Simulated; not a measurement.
Base system: ZnGeP$_{2}$ in the chalcopyrite structure (space group I-42d, No. 122; a = 5.374 Å, c = 10.625 Å).

Structures relaxed with the program, LDA, PAW, cutoff 420 eV, scalar-relativistic without spin-orbit coupling.

Base:

Simulated powder pattern, Cu Kα1, λ = 1.54056 Å (kinematic, ideal powder, no thermal factors, no anomalous dispersion; the 8 strongest lines at most, above 2 %, up to 2θ = 90°):

| 2θ (°) | I/Imax (%) | hkl |
|---|---|---|
| 28.86 | 100 | (112) |
| 33.32 | 9.7 | (200) |
| 47.83 | 20 | (220) |
| 48.13 | 40 | (204) |
| 56.83 | 28 | (312) |
| 57.35 | 14 | (116) |
| 77.84 | 11 | (316) |
| 89.43 | 13 | (424) |

After one change:

Simulated powder pattern, Cu Kα1, λ = 1.54056 Å (kinematic, ideal powder, no thermal factors, no anomalous dispersion; the 8 strongest lines at most, above 2 %, up to 2θ = 90°):

```json
[
 {"2θ (°)": "28.43", "I/Imax (%)": "100"},
 {"2θ (°)": "32.81", "I/Imax (%)": "9.7"},
 {"2θ (°)": "47.08", "I/Imax (%)": "20"},
 {"2θ (°)": "47.37", "I/Imax (%)": "40"},
 {"2θ (°)": "55.92", "I/Imax (%)": "28"},
 {"2θ (°)": "56.43", "I/Imax (%)": "14"},
 {"2θ (°)": "76.47", "I/Imax (%)": "11"},
 {"2θ (°)": "87.76", "I/Imax (%)": "13"}
]
```

### Question
Which of these changes matches the shifts?
(A) isotropic strain +0.75 %
(B) isotropic strain +2.25 %
(C) isotropic strain +3.00 %
(D) isotropic strain +1.50 %

### Answer
D, isotropic strain +1.50 %. Its volume per atom is 20.05 Å³ against 19.18 Å³, and its space group is I-42d (No. 122).

Stability against distortions was not tested.
